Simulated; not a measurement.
Functionals compared on Cl on the 1x1 (100) surface of rock-salt LiF (cut with top plane F + Li), one in a 2x2 cell, started at the site 'top Li', in the program (plane waves, PAW). The structure was relaxed with PBE; the other rows are single points on it, each with its references at the same level. Cutoff 420 eV (500 eV for r2SCAN). The points keep PBE's geometry, so relaxation under each other functional is left out. HSE06 used the coarser mesh 3x3x1.

Model: 33-atom slab, 6.1 Å thick at the start under the adsorbate (thin: gaps and levels are the slab's own), 4x4x1 mesh, Fermi-Dirac 0.01 eV, dipole correction, 16 atoms held, the rest relaxed; start symmetry kept, larger cells not searched; spin-polarised, ending with 1.0 μB a cell, one unpaired electron; orders that need a larger cell were not tried, no spin-orbit, no U, no dispersion correction. The slab shows no gap on its mesh. These notes are the PBE run's. RPBE and r2SCAN show no gap either, but HSE06 ends in a state with a gap of 2.1 eV on its mesh, so its row compares another filling of the levels as well as another functional. r2SCAN: The program's check for a lower electronic state was not made. HSE06: The program's check for a lower electronic state was not made. Adsorption energies are against ½ Cl2(g). A negative adsorption energy means that the adsorbate is more stable on the surface than in its reference.

```json
[
 {"functional": "PBE", "adsorption energy (eV)": "1.40"},
 {"functional": "RPBE", "adsorption energy (eV)": "1.39"},
 {"functional": "r2SCAN", "adsorption energy (eV)": "1.44"},
 {"functional": "HSE06", "adsorption energy (eV)": "…"}
]
```

Question: What belongs in the gaps?

Answer: 
- HSE06, adsorption energy (eV): 1.30

The program is a quantum-chemistry and plane-wave code.
